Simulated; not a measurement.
Step 2 of the relaxation of S on the Si site + S on the Si site in silicon, charge +2: positions (Å) and forces (eV/Å). The numbers are results of PBE, PAW (plane waves to 420 eV), not measurements. 2×2×2 shifted k-points, no spin polarisation. The relaxation began from the geometry relaxed at the charge before, with small random moves.

```
64
Lattice="10.9400 0.0000 0.0000 0.0000 10.9400 0.0000 0.0000 0.0000 10.9400" Properties=species:S:1:pos:R:3:forces:R:3 pbc="T T T"
S     -0.2335    -0.2282    -0.2331    0.1049   -0.0423    0.0468
Si     0.0669     2.8077     2.8025    0.0181    0.0251    0.0705
S      1.5797     1.5824     1.5808    0.0024   -0.0711   -0.0281
Si     1.4206     4.1565     4.1578   -0.0246   -0.0366   -0.0540
Si     2.8139     0.0626     2.8129   -0.0683    0.0120   -0.0162
Si     2.8068     2.8070     0.0642    0.0071    0.0613    0.0559
Si     4.1555     1.4237     4.1538    0.0135    0.0031    0.0302
Si     4.1561     4.1562     1.4232   -0.0213   -0.0297   -0.0378
Si    -0.0008    -0.0039     5.4756   -0.0255    0.0248    0.0121
Si     0.0146     2.6949     8.2313    0.0228    0.0165   -0.0210
Si     1.3671     1.3665     6.8313   -0.0013    0.0071    0.0042
Si     1.3543     4.0802     9.6083   -0.0206   -0.0365    0.0375
Si     2.6980     0.0153     8.2283    0.0266    0.0290   -0.0064
Si     2.7512     2.7535     5.5096    0.0259    0.0028    0.0006
Si     4.0754     1.3536     9.6172    0.0280   -0.0388   -0.0471
Si     4.1180     4.1201     6.8629   -0.0251   -0.0137    0.0185
Si    -0.0004     5.4741    -0.0007   -0.0114    0.0052   -0.0057
Si     0.0110     8.2334     2.6932    0.0567   -0.0555    0.0550
Si     1.3652     6.8323     1.3691    0.0233    0.0039   -0.0102
Si     1.3496     9.6085     4.0807    0.0392    0.0205   -0.0429
Si     2.7522     5.5087     2.7537   -0.0003    0.0086    0.0097
Si     2.6976     8.2288     0.0137    0.0234   -0.0426    0.0516
Si     4.1175     6.8627     4.1176   -0.0095    0.0145    0.0121
Si     4.0779     9.6125     1.3516    0.0098   -0.0160    0.0013
Si    -0.0104     5.4749     5.4776   -0.0036    0.0160    0.0370
Si    -0.0527     8.1472     8.1470    0.0011    0.0217    0.0191
Si     1.3744     6.8232     6.8266   -0.0002   -0.0094   -0.0236
Si     1.3208     9.4860     9.4863   -0.1833    0.0667    0.0333
Si     2.7298     5.4569     8.2289    0.0270    0.0175   -0.0262
Si     2.7285     8.2257     5.4573    0.0041   -0.0203    0.0026
Si     4.0832     6.8486     9.5779   -0.0177    0.0086   -0.0105
Si     4.0785     9.5758     6.8496    0.0217   -0.0095    0.0099
Si     5.4780    -0.0020    -0.0005   -0.0067    0.0047   -0.0135
Si     5.5124     2.7562     2.7554   -0.0195   -0.0103   -0.0109
Si     6.8317     1.3674     1.3692   -0.0028    0.0075    0.0147
Si     6.8654     4.1188     4.1212    0.0146    0.0025   -0.0142
Si     8.2267     0.0122     2.6993    0.0146    0.0354    0.0008
Si     8.2279     2.6974     0.0168    0.0073   -0.0182    0.0009
Si     9.6139     1.3525     4.0764    0.0025   -0.0219   -0.0144
Si     9.6100     4.0770     1.3532    0.0129    0.0127   -0.0154
Si     5.4756    -0.0094     5.4773    0.0083    0.0099    0.0049
Si     5.4520     2.7305     8.2267    0.0341   -0.0041    0.0178
Si     6.8243     1.3761     6.8244   -0.0280   -0.0014   -0.0050
Si     6.8513     4.0784     9.5775   -0.0239   -0.0056   -0.0265
Si     8.1475    -0.0491     8.1473    0.0418    0.0215    0.0354
Si     8.2274     2.7271     5.4538    0.0069    0.0114    0.0307
Si     9.4974     1.3082     9.4987   -0.0519   -0.0754   -0.0267
Si     9.5740     4.0766     6.8525    0.0163   -0.0040   -0.0280
Si     5.4785     5.4756    -0.0096    0.0081    0.0015    0.0194
Si     5.4548     8.2251     2.7302    0.0111    0.0143   -0.0055
Si     6.8243     6.8226     1.3767    0.0055    0.0146   -0.0149
Si     6.8485     9.5756     4.0810   -0.0104   -0.0179    0.0020
Si     8.2273     5.4558     2.7310    0.0096    0.0136    0.0150
Si     8.1497     8.1476    -0.0506    0.0020    0.0006    0.0055
Si     9.5785     6.8507     4.0812   -0.0222   -0.0020   -0.0226
Si     9.4931     9.4931     1.3115   -0.0285    0.0541   -0.1267
Si     5.4745     5.4744     5.4747   -0.0118    0.0008   -0.0143
Si     5.4456     8.1891     8.1909   -0.0224    0.0163   -0.0134
Si     6.8341     6.8340     6.8334    0.0032   -0.0102    0.0277
Si     6.8024     9.5549     9.5533   -0.0089   -0.0117    0.0071
Si     8.1897     5.4422     8.1893   -0.0043    0.0083    0.0157
Si     8.1883     8.1876     5.4444    0.0167    0.0232   -0.0200
Si     9.5557     6.7978     9.5549   -0.0170    0.0024   -0.0082
Si     9.5520     9.5550     6.7992   -0.0004   -0.0160    0.0045
```

The cell's energy here lies 0.007 eV above the relaxed end, reached after 4 steps.
